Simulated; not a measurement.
**A computed series for RbCl: response to strain**

The reference is RbCl in the rock salt structure (space group Fm-3m, No. 225).

```yaml
crystal:
  lattice:
    - [0.00000, 3.30692, 3.30692]
    - [3.30692, 0.00000, 3.30692]
    - [3.30692, 3.30692, 0.00000]
  atoms:
    - { symbol: Cl, position: [0.00000, 0.00000, 0.00000] }
    - { symbol: Rb, position: [0.50000, 0.50000, 0.50000] }
```

Cartesian axes are those of the cell as printed.

Strains are applied to the cell and any free atomic positions relax; under biaxial strain the out-of-plane vector relaxes too; under stress the whole cell relaxes.

Level of theory: r2SCAN (plane waves to 500 eV, PAW, no spin-orbit coupling).

Candidates:
(a) biaxial strain −3.15 %, plane normal [001], relaxed out of plane
(b) biaxial strain −2.12 %, plane normal [111], relaxed out of plane
(c) uniaxial stress, 2 GPa tension along z
(d) biaxial strain −2.39 %, plane normal [111], relaxed out of plane

Notes on the quantities. energy relative to the base: free energy F.

### Question
Order them by energy relative to the base, highest first.

### Answer
(c) uniaxial stress, 2 GPa tension along z (+34 meV/atom), (a) biaxial strain −3.15 %, plane normal [001], relaxed out of plane (+12 meV/atom), (d) biaxial strain −2.39 %, plane normal [111], relaxed out of plane (+2.8 meV/atom), (b) biaxial strain −2.12 %, plane normal [111], relaxed out of plane (+2.2 meV/atom)

Stability under load was not tested beyond the relaxation.

The program is a quantum-chemistry and plane-wave code.
